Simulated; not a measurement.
Functionals compared on the (221) surface of beta tin in its 1x1 cell, outermost plane spacing 0.44 Å in the ideal cut, in the program (plane waves, PAW). The structure was relaxed with PBE; the other rows are single points on it. Cutoff 420 eV (500 eV for r2SCAN).

Model: 23-atom slab, 9.7 Å thick at the start (thin: gaps and levels are the slab's own), 5x5x1 mesh, Fermi-Dirac 0.1 eV, dipole correction, all atoms relaxed (they moved by up to 1.8 Å, and far even near the middle, so the thin slab rearranged throughout and the work functions are those of this rearranged slab, not of a nearly ideal beta tin face); symmetry of the start imposed; no spin, no spin-orbit, no U. These notes are the PBE run's.

| functional | work function of the top face (eV) | rough cost of the single point |
|---|---|---|
| PBE | 4.08 | – |
| LDA | 4.34 | about 7 core-minutes (a rough figure) |
| PBEsol | 4.16 | roughly 7 core-minutes |
| RPBE | 3.97 | about 8 core-minutes (a rough figure) |
| r2SCAN | 4.21 | roughly 13 core-minutes |

The program is a quantum-chemistry and plane-wave code.
